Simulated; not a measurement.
A bare Fe wire along [110], 9 atoms a period, stretched and compressed along its axis from its relaxed period of 2.663 Å, atoms relaxed at each length.

All values below come from PBE (plane waves to 420 eV, PAW). Mesh 1×1×16. Collinear spin, started with parallel moments, and moments remain. It repeats along c; a and b span vacuum. An idealised model, cut from the bulk lattice. Only distortions within the start's symmetry and period were free. No Hubbard term is applied. Fermi–Dirac width 0.05 eV. Buckling under compression is shut out by symmetry and the short period. Energies are free energies at a Fermi–Dirac width of 0.05 eV, from the unstrained cell.

```tsv
strain (%)	energy (meV a period)	axial force (nN)
-3.0	+52	-2.22
-1.5	+12	-1.01
0.0	0	0.00
+1.5	+12	+1.01
+3.0	+51	+2.04
+6.0	+195	+3.57
```

The slope of the force at zero strain is 67 nN.
